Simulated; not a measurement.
ZrAg (P4/nmm), the program with PBEsol, DFPT electron-phonon coupling, linearised Boltzmann equation: phonon-limited resistivity 15.9 μΩ·cm at 300 K along z (a = (3.45, 0.00, 0.00) Å; b = (0.00, 3.45, 0.00) Å; c = (0.00, 0.00, 6.53) Å), 21.5 μΩ·cm at 400 K, current-weighted mean free path 10.1 nm, Drude plasma energy 4.33 eV.

Q: What is the classical skin depth at 100 GHz (nonmagnetic, μ₀ = 1.257×10⁻⁶ H/m)?

A: δ = √(ρ/(π f μ₀)) = 635 nm.

Q: Estimate the electronic thermal conductivity at 300 K by the Wiedemann-Franz law (L₀ = 2.44×10⁻⁸ W·Ω/K²).

A: L₀T/ρ = 2.44×10⁻⁸ × 300/(15.9×10⁻⁸) = 46.0 W/(m·K). Inelastic scattering puts the true Lorenz number somewhat under L₀ near and below the Debye temperature.

Q: What temperature coefficient of resistance follows, and how does it compare with 1/T?

A: (ρ₄₀₀ − ρ₃₀₀)/(100 K × ρ₃₀₀) = 3.52×10⁻³ K⁻¹, against 1/T = 3.33×10⁻³ K⁻¹ for a resistivity proportional to T. It lies higher because phonons are still being populated at 300 K; impurities would add a constant and lower it.

A metal at this level (no band gap). Only scattering by harmonic phonons is included (no impurities, grain boundaries, electron-electron scattering or thermal expansion). Spin-orbit coupling is left out. Halving the electron mesh (24x24x16) moves the resistivity by up to 5 % at 300 K, the mean free path by up to 1 %. Smearing 0.20 eV; phonons on a 4x4x2 q mesh, which this run doesn't test.

Formula and space group known from diffraction (Crystallography Open Database), not checked to be the room-temperature form: ZrAg (P4/nmm).
